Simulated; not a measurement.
Surface dipole of C on the unreconstructed (0001) surface of hcp Ru against coverage, at the site 'hollow Ru-Ru-Ru over Ru at depth 2.1 Å', the lowest in the largest cell among the sites where it stayed whole and in place in three cells or more (slabs this thin don't tell apart sites within some 0.05 eV). Each cell holds one C; the change of the work function counts from the clean slab in the same cell, the adsorption energy from an atom of graphite (no zero-point or thermal terms).

Computed with PBE (plane waves to 420 eV, PAW).

Slabs of 4 planes (6.3 Å), the lower half held, dipole-corrected, Fermi-Dirac smearing 0.1 eV, no spin-orbit coupling.

```tsv
area an adsorbate A (Å²)	k-mesh	Δφ (eV)	E_ads (eV)	height (Å)	moment of the cell (μB)
57.7	4x4	0.20	0.09	1.02	no spin
25.7	6x6	0.43	0.27	1.03	no spin
12.8	6x12	0.80	0.77	1.08	no spin
6.4	12x12	0.62	1.66	1.13	no spin
```

Q: Work out the dipole that each adsorbate adds along the outward normal, from the Helmholtz relation, and say how it changes with coverage.

A: A sheet of dipoles p at n = 1/A per area shifts the vacuum level, Δφ = −e n p/ε₀, so p = −ε₀ A Δφ/e with ε₀ = 0.005526 e/(V·Å) and 1 e·Å = 4.803 D. A = 57.7 Å²: p = -0.064 e·Å = -0.31 D. A = 25.7 Å²: p = -0.061 e·Å = -0.29 D. A = 12.8 Å²: p = -0.057 e·Å = -0.27 D. A = 6.4 Å²: p = -0.022 e·Å = -0.11 D. The dipole points into the surface at the lowest coverage (positive end inward, raising the work function) and keeps 34 % of that size in the densest layer.

Depolarisation. In Topping's model the dipoles weaken each other as p = p₀/(1 + κ α n^(3/2)), with κ near 9 for a square net and 11 × (√3/2)^(3/2) ≈ 8.9 for a triangular one, so 1/p is a line in n^(3/2). The least-squares line through the cells n × n (rows such as 2 × 1 have another κ) gives p₀ = -0.36 D and α = 4.3 Å³ (κ = 9); it meets those three rows within 7 %, with 3 points for two parameters, which is no strong test. The row at 12.8 Å², left out of the fit, speaks against the model: its dipole of -0.27 D is much larger in size than the line gives at that density, and the close neighbours along its rows should weaken it further still. So p₀ and α are fit parameters here, not properties of the adsorbate, and depolarisation alone doesn't explain the drop in the densest layer.

Binding. From the thinnest to the densest layer E_ads moves by 1.57 eV: binding is weaker in the densest layer. The k-meshes have the same density in all four cells, so they hardly add to this change; the slabs are thin, which leaves some hundredths of an eV open.
